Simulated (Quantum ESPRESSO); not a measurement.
Quantum ESPRESSO run on AgCl (I4mm, 2 atoms in the cell): self-consistent single point.

Computed with PBE, GBRV 1.5 ultrasoft (PBE) pseudopotentials (plane waves; Quantum ESPRESSO).

The change in words: 1 x 1 x 1 supercell, one Ag atom moved by 0.02 angstrom along a cubic axis. This run's tetragonal setting turns the axes, so that the shift lies along x = -y in its input and forces. Reference geometry:
```yaml
crystal:
  lattice:
    - [-2.76112, 0.00000, 2.76112]
    - [0.00000, 2.76112, 2.76112]
    - [-2.76112, 2.76112, 0.00000]
  atoms:
    - { symbol: Ag, position: [0.00000, 0.00000, 0.00000] }
    - { symbol: Cl, position: [0.50000, 0.50000, 0.50000] }
```

Reference input (self-consistent single point, DFT, PBE, plane waves, GBRV 1.5 ultrasoft (PBE) pseudopotentials): ecutwfc = 40 Ry; ecutrho = 320 Ry; occupations = smearing; smearing = fd; degauss = 0.00147 Ry; potentials = {Ag: ag_pbe_v1.4.uspp.F.UPF, Cl: cl_pbe_v1.4.uspp.F.UPF}; K_POINTS = automatic 8 8 8 0 0 0; conv_thr = 1e-09 Ry; mixing_beta = 0.3. This run's input differs from it in these lines:

```diff
@@ -9,4 +9,5 @@
 &SYSTEM
-  ibrav = 2,
-  A = 5.522250000,
+  ibrav = 7,
+  A = 3.904820422,
+  C = 5.522250000,
   nat = 2,
@@ -27,4 +28,4 @@
 ATOMIC_POSITIONS {angstrom}
-Ag    0.000000000    0.000000000    0.000000000
-Cl   -2.761125000    2.761125000    2.761125000
+Ag    0.014143260   -0.014143260    0.000000000
+Cl    0.000000000   -3.904820422    2.761125000
 K_POINTS {automatic}
```

Output, abridged:

```
     Self-consistent Calculation

     iteration #  1     ecut=    40.00 Ry     beta= 0.30

     negative rho (up, down):  1.524E-02 0.000E+00

     total energy              =    -328.81871824 Ry
     estimated scf accuracy    <       0.72496187 Ry

     iteration #  2     ecut=    40.00 Ry     beta= 0.30

     negative rho (up, down):  1.496E-02 0.000E+00

     total energy              =    -328.97372563 Ry
     estimated scf accuracy    <       0.00523257 Ry

     iteration #  3     ecut=    40.00 Ry     beta= 0.30

     negative rho (up, down):  1.443E-02 0.000E+00

     total energy              =    -328.97354137 Ry
     estimated scf accuracy    <       0.00221919 Ry

   [... 5 blocks of this kind left out ...]

     iteration #  9     ecut=    40.00 Ry     beta= 0.30

     negative rho (up, down):  1.441E-02 0.000E+00

     total energy              =    -328.97377606 Ry
     estimated scf accuracy    <       0.00000003 Ry

     iteration # 10     ecut=    40.00 Ry     beta= 0.30

     negative rho (up, down):  1.441E-02 0.000E+00
     End of self-consistent calculation

     the Fermi energy is     8.8123 ev

!    total energy              =    -328.97377608 Ry
     estimated scf accuracy    <          9.1E-10 Ry
     smearing contrib. (-TS)   =      -0.00000000 Ry
     internal energy E=F+TS    =    -328.97377608 Ry

     convergence has been achieved in  10 iterations

     negative rho (up, down):  1.441E-02 0.000E+00

     Forces acting on atoms (cartesian axes, Ry/au):

     atom    1 type  1   force =    -0.00070872    0.00070872    0.00000000
     atom    2 type  2   force =     0.00070872   -0.00070872    0.00000000

     Total force =     0.001417     Total SCF correction =     0.000039

     negative rho (up, down):  1.441E-02 0.000E+00
          total   stress  (Ry/bohr**3)                   (kbar)     P=       16.05
   0.00010937  -0.00000070   0.00000000           16.09       -0.10        0.00
  -0.00000070   0.00010937  -0.00000000           -0.10       16.09       -0.00
   0.00000000  -0.00000000   0.00010867            0.00       -0.00       15.99

   JOB DONE.
```

The run converged in 10 iterations. Against the reference run the free energy stays essentially unchanged (within 1 meV/atom), the pressure hardly changes (1.60 to 1.61 GPa), the largest force goes from 0.000 to 0.026 eV/Å and the gap on the mesh moves little (0.908 to 0.909 eV).

The starting cell has typed, rounded lattice constants, without a prior relaxation at this level. Its lattice was rescaled by up to half a per cent. For this run, on top of that: 1 x 1 x 1 supercell, one Ag atom moved by 0.02 angstrom along a cubic axis.

Cost on one core of a shared machine: roughly 60 s.
